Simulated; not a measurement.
S on the N site (S_N) in beta Si3N4 (start: the N(1) site; 84-site cell, 2×2×2 shifted sampling). Calculation: PBE, PAW (plane waves to 420 eV). Total energies of the localised charge states, counted from that of charge +1, and their image corrections (point charge with alignment); the host's valence-band maximum lies at 8.028 eV on the cells' energy zero and its gap is 4.25 eV.

```json
[
 {"charge": "+1", "moment (μB)": "not spin-polarised", "E − E(first) (eV)": "0.000", "correction (eV)": "0.347"},
 {"charge": "0", "moment (μB)": "1.0", "E − E(first) (eV)": "11.498", "correction (eV)": "0.000"},
 {"charge": "−1", "moment (μB)": "not spin-polarised", "E − E(first) (eV)": "21.985", "correction (eV)": "0.083"}
]
```

Task: Derive the transition levels above the valence-band maximum and say which of them are thermodynamic.

Result: A level is the Fermi energy at which two charges have equal formation energy: ε(q/q′) = [E(q′) + corr(q′) − E(q) − corr(q)] / (q − q′) − E_VBM.
ε(+1/0) = [(11.498 + 0.000) − (0.000 + 0.347)] / 1 − 8.028 = 3.12 eV
ε(0/−1) = [(21.985 + 0.083) − (11.498 + 0.000)] / 1 − 8.028 = 2.54 eV
Charge 0 lies above the lower envelope where its neighbours cross, so the level that counts is ε(+1/−1) = [(21.985 + 0.083) − (0.000 + 0.347)] / 2 − 8.028 = 2.83 eV.
Thermodynamic levels at least 0.1 eV inside the gap: (+1/−1) at 2.83 eV. They hold to tenths of an eV in this cell. Charges with a result: +1, 0, −1. Others weren't obtained, and one of them could lie lower, also by skipping a charge. The geometries come from one start. Flagged in the runs: a doubtful potential alignment, a host whose relaxation on this sampling wasn't shown to rest.
